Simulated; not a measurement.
Coverage and cell size: H on the (0001) surface of WC-type WN (cut with top plane W), one adsorbate a 1x1 (7 Å²) or 2x2 (28 Å²) cell. Symmetry holds H over its starting site, which needn't be a minimum. Heights are over the mean of the top W atoms, so they aren't bond lengths. Energies against ½ H2(g), without zero-point or thermal terms.

Level of theory: PBE (plane waves to 420 eV, PAW).

```
site, area an adsorbate       atoms  E_ads (eV)  height (Å)  Δ work function (eV)                              rough cost
----------------------------  -----  ----------  ----------  --------------------  --------------------------------------
hollow W-W-W, 7 Å²                8       -0.83        1.13                   [?]  about 30 core-seconds (a rough figure)
hollow W-W-W, 28 Å²              29       -0.94        1.13                   [?]                  roughly 6 core-minutes
over N at depth 1.4 Å, 7 Å²       8       -0.60        1.13                 -0.43                 roughly 40 core-seconds
over N at depth 1.4 Å, 28 Å²     29       -0.71        1.14                 -0.09   about 6 core-minutes (a rough figure)
top W, 7 Å²                       8       -0.26        1.70                   [?]          around 40 core-seconds (rough)
top W, 28 Å²                     29       -0.40        1.83                  0.28           around 8 core-minutes (rough)
```

**Question.** Complete the blanks.

**Answer.** 
- hollow W-W-W, 7 Å², Δ work function (eV): -0.75
- hollow W-W-W, 28 Å², Δ work function (eV): -0.13
- top W, 7 Å², Δ work function (eV): 1.62
